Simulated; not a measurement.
CdIn2Te4, response to strain

Start from CdIn2Te4 (space group I-4, No. 82; a = 6.2338 Å, c = 12.4200 Å). Axes: x, y, z lie along a, b, c of the conventional cell.

Strains are applied to the cell and any free atomic positions relax.

Level of theory: PBEsol (PAW; 420 eV plane waves; no SOC).

Notes on the quantities. energy relative to the base: free energy F.

| uniaxial strain ε_zz (%) | energy relative to the base (meV/atom) |
|---|---|
| 0 | 0.0 |
| 0.75 | 0.2 |
| 1.5 | ? |
| 2.25 | 2.1 |
| 3 | 3.6 |

Q: Fit ΔE = Aε² + Bε³ (ε in %) to the rows shown and predict the withheld row.

A: Least squares on the printed values gives A = 0.446 and B = -0.015 meV/atom (largest residual 0.0 meV/atom); this predicts 1.0 meV/atom, and the run gives 0.9 meV/atom, in agreement.

Whether these cells are dynamically stable was not tested.
